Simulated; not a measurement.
# BP: pressure series

Base system: BP in the zinc blende structure (space group F-43m, No. 216; a = 4.5485 Å).

Cell and atoms are relaxed at each pressure.

Levels (PAW): PBE (420 eV, scalar-relativistic without spin-orbit coupling); r2SCAN (500 eV, no spin-orbit coupling).

The base cell above is that of PBE; each level relaxes its own structures.

```csv
case,"lattice parameter a, PBE","lattice parameter a, r2SCAN"
pressure −2 GPa,4.567 Å,4.555 Å
pressure −1 GPa,4.558 Å,4.546 Å
pressure 1.8 GPa,4.532 Å,4.521 Å
pressure 4.2 GPa,4.511 Å,4.501 Å
pressure 9 GPa,4.473 Å,4.464 Å
pressure 18 GPa,4.409 Å,4.403 Å
pressure 30 GPa,4.338 Å,4.334 Å
pressure 45 GPa,4.264 Å,4.261 Å
pressure 60 GPa,4.202 Å,4.200 Å
```

The two levels differ by at most 0.013 Å. They put the cases in the same order.

Load acts through the strain it causes; cell and atoms are relaxed under it. Relaxations started from symmetric cells, and stability against distortions was not tested. No other phases were tried; the real material may already have changed phase under such loads.
